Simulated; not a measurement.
The reference is CuCl in the zinc blende structure (space group F-43m, No. 216).

Levels (PAW): PBE (420 eV, no spin-orbit coupling); PBEsol (420 eV, without spin-orbit coupling); HSE06 (420 eV, no SOC).

Levels that relaxed their own cell: PBE and PBEsol.

Measured: band gap 3.39 eV (0 K or low temperature; as listed in arXiv:1206.3780); lattice parameter a 5.4093 Å (0 K or low temperature; as listed in arXiv:1206.3780).

### Question
What do the calculations give for these quantities, and how do they miss?

### Answer
```json
[
 {"level": "PBE", "band gap": "0.53 eV", "lattice parameter a": "5.424 Å"},
 {"level": "PBEsol", "band gap": "0.55 eV", "lattice parameter a": "5.290 Å"},
 {"level": "HSE06", "band gap": "2.46 eV", "lattice parameter a": "–"}
]
```

Computed minus measured — band gap: PBE -2.86 eV, PBEsol -2.84 eV, HSE06 -0.93 eV (closest: HSE06); lattice parameter a: PBE +0.3 %, PBEsol -2.2 % (closest: PBE). Measured values not marked as corrected hold thermal and zero-point effects that the static-lattice runs lack. A measured gap can be an optical one, lowered by exciton binding.

Single points use the geometry relaxed with PBEsol. Stability against distortions was not tested. No Hubbard U is applied. The final runs are not spin-polarised.
